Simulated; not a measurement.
```xyz
40
Lattice="4.0642 0.0000 0.0000 0.0000 4.0642 0.0000 0.0000 0.0000 56.0490" Properties=species:S:1:pos:R:3 pbc="T T T"
Be     0.0000     0.0000    -0.0068
Te     2.0321     0.0000     1.3909
Be     2.0321     2.0321     2.7869
Te     0.0000     2.0321     4.1864
Be     0.0000     0.0000     5.5854
Te     2.0321     0.0000     6.9845
Be     2.0321     2.0321     8.3838
Te     0.0000     2.0321     9.7832
Be     0.0000     0.0000    11.1827
Te     2.0321     0.0000    12.5822
Be     2.0321     2.0321    13.9819
Te     0.0000     2.0321    15.3815
Be     0.0000     0.0000    16.7813
Te     2.0321     0.0000    18.1809
Be     2.0321     2.0321    19.5807
Te     0.0000     2.0321    20.9804
Be     0.0000     0.0000    22.3802
Te     2.0321     0.0000    23.7799
Be     2.0321     2.0321    25.1797
Te     0.0000     2.0321    26.5793
Be     0.0000     0.0000    27.9791
Te     2.0321     0.0000    29.3787
Be     2.0321     2.0321    30.7785
Te     0.0000     2.0321    32.1780
Be     0.0000     0.0000    33.5777
Te     2.0321     0.0000    34.9771
Be     2.0321     2.0321    36.3768
Te     0.0000     2.0321    37.7762
Be     0.0000     0.0000    39.1757
Te     2.0321     0.0000    40.5751
Be     2.0321     2.0321    41.9746
Te     0.0000     2.0321    43.3738
Be     0.0000     0.0000    44.7732
Te     2.0321     0.0000    46.1722
Be     2.0321     2.0321    47.5714
Te     0.0000     2.0321    48.9706
Be     0.0000     0.0000    50.3747
Te     2.0321     0.0000    51.7536
Zn     2.0321     2.0321    53.4213
Se     0.0000     2.0321    54.8751
```

Calculation: PBE (plane waves to 420 eV, PAW). Scalar-relativistic, without spin–orbit coupling; with elements this heavy it can move edges by tenths of an eV. Its k-point mesh 6×6×1, Fermi–Dirac width 0.01 eV.

Task: This cell holds two materials in layers. Name them, and give its gap.

Result: A (001) superlattice of 19 double layers of BeTe and 1 of ZnSe (both in the zinc blende type), in-plane lattice that of GaAs; the cell holds Be19Te19Zn1Se1; its two interfaces are unlike, and offsets are their mean.
* **strain of bulk BeTe held on this lattice, in plane and along the normal**: +1.48 %, then -1.14 %
* **PBE gap of the superlattice over the mesh and listed points off it**: 1.90 eV
